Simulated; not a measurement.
**Defect calculation: C vacancy + C vacancy + Au interstitial in diamond**

Level of theory: PBE, PAW (plane waves to 420 eV). Cell: 64 sites, 2×2×2 repeats of a cell of 8 atoms; final energies on a 2×2×2 shifted mesh. Sites at the start: the C site; C 1.55 Å away; midway between the emptied sites. Charged cells carry a point-charge image correction with potential alignment at far atoms. Dielectric constants: PBE linear response of the host. Host gap at this level: 4.13 eV. Finite-size and sampling errors can reach tenths of an eV here. PBE's own gap is too narrow. Spin–orbit coupling is left out, which matters for these heavy elements. Each state is the lowest found from its start.

No formation energies or charge-transition levels are given, since no charge state is both localised at the defect and settled in this cell. What the runs show is where the atoms end and which charges fail.

The name describes the start; the neighbours show where the atoms ended.

Charges with a result: +1, 0, −1, −2. Others weren't obtained, and one of them could lie lower, also by skipping a charge.

| charge | moment (μB) | largest move off a lattice site (Å) | neighbours of the last Au atom of the defect at the end (Å) | image correction with alignment (eV) | above the lowest spin state (eV) |
|---|---|---|---|---|---|
| +1* | fractional | 0.15 | C 2.07, C 2.07, C 2.07, C 2.07, C 2.07, C 2.07 | – | 0.00 |
| +1† | not spin-polarised | 0.15 | C 2.07, C 2.07, C 2.07, C 2.07, C 2.07, C 2.07 | 0.89 | 0.01 |
| 0* | quenched | 0.14 | C 2.06, C 2.06, C 2.06, C 2.06, C 2.06, C 2.06 | – | 0.00 |
| −1† | 0.0 | 0.13 | C 2.04, C 2.04, C 2.04, C 2.04, C 2.04, C 2.04 | -0.23 | 0.00 |
| −1† | not spin-polarised | 0.13 | C 2.04, C 2.04, C 2.04, C 2.04, C 2.04, C 2.04 | -0.23 | 0.00 |
| −2* | 1.0 | 0.15 | C 2.06, C 2.06, C 2.06, C 2.06, C 2.07, C 2.07 | – | 0.00 |

* At this level the carrier isn't localised at the defect: at charge +1 holes occupy the valence band; at charge 0 holes occupy the valence band; at charge −2 electrons occupy the conduction band. Such a state is shallow or no state of the defect, and this cell gives it no level.

† Not settled in this cell, so no level is given: charge −1: a large or scattered potential alignment.

Starting moments that weren't kept: charge +1 began with 2 μB and ended with 0.5; charge 0 began with 1 μB and ended with 0.0; charge −1 began with 2 μB and ended with 0.0.

Flagged in the runs: a doubtful potential alignment.

All states together cost roughly 30 core-minutes.
